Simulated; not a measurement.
A structure of WSe2 on TiS2 (TiS2 octahedral (1T); WSe2 trigonal-prismatic (1H); facing atoms over hollows or bridges; layers strained to one cell) off equilibrium:

```xyz
6
Lattice="3.3720 0.0000 0.0000 -1.6860 2.9202 0.0000 0.0000 0.0000 27.3200" Properties=species:S:1:pos:R:3 pbc="T T T"
S      1.6860     0.9734     9.0000
Ti     0.0000     0.0000    10.4300
S      0.0000     1.9468    11.8600
Se     0.0000     0.0000    14.9600
W      1.6860     0.9734    16.6400
Se     0.0000     0.0000    18.3200
```

The numbers are results of PBE (plane waves to 420 eV, PAW), not measurements. Spin–orbit coupling is left out; the runs are not spin-polarised. Its k-point mesh 15×15×1, Fermi–Dirac width 0.05 eV. A dipole correction is on.

What forces act on the atoms (eV/Å, in the order given)?


| atom | Fx | Fy | Fz |
|---|---|---|---|
| S1 | 0.000 | 0.000 | -0.079 |
| Ti2 | 0.000 | 0.000 | -0.104 |
| S3 | 0.000 | 0.000 | 0.043 |
| Se4 | 0.000 | 0.000 | 0.447 |
| W5 | 0.000 | 0.000 | 0.013 |
| Se6 | 0.000 | 0.000 | -0.320 |
